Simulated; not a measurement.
For a slab of three WSe2 layers with wide vacuum between its periodic copies (not the bulk crystal; P-6m2, No. 187, 9 atoms in the cell; start mp-1025572; no dispersion correction), PBEsol (PAW) gives:

| Item | Result |
|---|---|
| lattice constant a | 3.271 Å |
| cohesive energy | 5.65 eV/atom |
| band gap | 1.23 eV |

Problem. What does r²SCAN (plane waves, PAW) give for the same quantities?

Solution. 
- lattice constant a: 3.315 Å (rises by 1.3 %)
- cohesive energy: 4.95 eV/atom (drops by 0.70 eV/atom)
- band gap: 1.51 eV (rises by 0.28 eV)

Changes are worked out from the printed values.

Unless a cell is named, each level is at its own relaxed cell.

Levels without +SOC leave out spin–orbit coupling, which shifts energies and cells of such heavy elements.

Spin–orbit coupling is included only where a level's name says +SOC; with heavier elements it mostly lowers gaps and can invert bands. Density-functional gaps are differences of (generalised) Kohn–Sham levels.

The slab itself was run without spin with PBEsol, r²SCAN; a magnetic state was not tried in these runs.

Caveats: the relaxation could not lower the start's symmetry, so the cell can be a saddle point above a distorted one (PBEsol, r²SCAN). The program's density-functional and Hartree–Fock values are scalar-relativistic unless marked +SOC, with PAW data made under PBE.

A start named mp-… is a Materials Project structure, which need not be a measured phase.
